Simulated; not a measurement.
Start of a relaxation of (CdSe)9/(CdTe)9 zinc blende (111) superlattice on CdTe (CdSe held in this type, which need not be the stable form):

```
CELL_PARAMETERS angstrom
      4.68105     0.00000     0.00000
     -2.34052     4.05391     0.00000
      0.00000     0.00000    65.17534
ATOMIC_POSITIONS crystal
  Cd 0.00000 0.00000 0.00000
  Se 0.00000 0.00000 0.03935
  Cd 0.33333 0.66667 0.05247
  Se 0.33333 0.66667 0.09182
  Cd 0.66667 0.33333 0.10494
  Se 0.66667 0.33333 0.14429
  Cd 0.00000 0.00000 0.15741
  Se 0.00000 0.00000 0.19676
  Cd 0.33333 0.66667 0.20987
  Se 0.33333 0.66667 0.24922
  Cd 0.66667 0.33333 0.26234
  Se 0.66667 0.33333 0.30169
  Cd 0.00000 0.00000 0.31481
  Se 0.00000 0.00000 0.35416
  Cd 0.33333 0.66667 0.36728
  Se 0.33333 0.66667 0.40663
  Cd 0.66667 0.33333 0.41975
  Se 0.66667 0.33333 0.45910
  Cd 0.00000 0.00000 0.47222
  Te 0.00000 0.00000 0.51620
  Cd 0.33333 0.66667 0.53086
  Te 0.33333 0.66667 0.57484
  Cd 0.66667 0.33333 0.58950
  Te 0.66667 0.33333 0.63348
  Cd 0.00000 0.00000 0.64814
  Te 0.00000 0.00000 0.69213
  Cd 0.33333 0.66667 0.70679
  Te 0.33333 0.66667 0.75077
  Cd 0.66667 0.33333 0.76543
  Te 0.66667 0.33333 0.80941
  Cd 0.00000 0.00000 0.82407
  Te 0.00000 0.00000 0.86805
  Cd 0.33333 0.66667 0.88271
  Te 0.33333 0.66667 0.92670
  Cd 0.66667 0.33333 0.94136
  Te 0.66667 0.33333 0.98534
```

Method: PBE (plane waves to 420 eV, PAW). Scalar-relativistic, without spin–orbit coupling. Its k-point mesh 6×6×1, Fermi–Dirac width 0.01 eV.

Held fixed: cell quantities a, b, angles; free forces relaxed under 0.02 eV/Å.

### Question
What does it relax into, and how much energy is released?

### Answer
The energy falls by 0.379 eV, and the end has space group P3m1, which the start had and the run cannot lower.

```
CELL_PARAMETERS angstrom
      4.68105     0.00000     0.00000
     -2.34052     4.05391     0.00000
      0.00000     0.00000    64.90299
ATOMIC_POSITIONS crystal
  Cd 0.00000 0.00000 0.00028
  Se 0.00000 0.00000 0.04161
  Cd 0.33333 0.66667 0.05260
  Se 0.33333 0.66667 0.09396
  Cd 0.66667 0.33333 0.10486
  Se 0.66667 0.33333 0.14624
  Cd 0.00000 0.00000 0.15713
  Se 0.00000 0.00000 0.19852
  Cd 0.33333 0.66667 0.20940
  Se 0.33333 0.66667 0.25081
  Cd 0.66667 0.33333 0.26168
  Se 0.66667 0.33333 0.30309
  Cd 0.00000 0.00000 0.31396
  Se 0.00000 0.00000 0.35538
  Cd 0.33333 0.66667 0.36623
  Se 0.33333 0.66667 0.40766
  Cd 0.66667 0.33333 0.41849
  Se 0.66667 0.33333 0.45994
  Cd 0.00000 0.00000 0.47081
  Te 0.00000 0.00000 0.51504
  Cd 0.33333 0.66667 0.52968
  Te 0.33333 0.66667 0.57379
  Cd 0.66667 0.33333 0.58852
  Te 0.66667 0.33333 0.63261
  Cd 0.00000 0.00000 0.64736
  Te 0.00000 0.00000 0.69144
  Cd 0.33333 0.66667 0.70620
  Te 0.33333 0.66667 0.75027
  Cd 0.66667 0.33333 0.76503
  Te 0.66667 0.33333 0.80909
  Cd 0.00000 0.00000 0.82385
  Te 0.00000 0.00000 0.86790
  Cd 0.33333 0.66667 0.88268
  Te 0.33333 0.66667 0.92672
  Cd 0.66667 0.33333 0.94151
  Te 0.66667 0.33333 0.98553
```
